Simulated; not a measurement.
F interstitial in metastable alpha Ga2O3 (start: void with 2O nearest, no. 1; 120-site cell, 2×2×2 Γ-centred sampling). Calculation: PBE, PAW (plane waves to 420 eV). Total energies of the localised charge states, counted from that of charge +1, and their image corrections (point charge with alignment); the host's valence-band maximum lies at 8.595 eV on the cells' energy zero and its gap is 2.40 eV.

| charge | moment (μB) | E − E(first) (eV) | correction (eV) |
|---|---|---|---|
| +1 | not spin-polarised | 0.000 | 0.172 |
| 0 | 1.0 | 10.877 | 0.000 |
| −1 | not spin-polarised | 20.233 | 0.044 |

Question: Derive the transition levels above the valence-band maximum and say which of them are thermodynamic.

Answer: A level is the Fermi energy at which two charges have equal formation energy: ε(q/q′) = [E(q′) + corr(q′) − E(q) − corr(q)] / (q − q′) − E_VBM.
ε(+1/0) = [(10.877 + 0.000) − (0.000 + 0.172)] / 1 − 8.595 = 2.11 eV
ε(0/−1) = [(20.233 + 0.044) − (10.877 + 0.000)] / 1 − 8.595 = 0.81 eV
Charge 0 lies above the lower envelope where its neighbours cross, so the level that counts is ε(+1/−1) = [(20.233 + 0.044) − (0.000 + 0.172)] / 2 − 8.595 = 1.46 eV.
Thermodynamic levels at least 0.1 eV inside the gap: (+1/−1) at 1.46 eV. They hold to tenths of an eV in this cell. Charges with a result: +1, 0, −1. Others weren't obtained, and one of them could lie lower, also by skipping a charge. The geometries come from one start. Flagged in the runs: a doubtful potential alignment, a host whose relaxation on this sampling wasn't shown to rest.
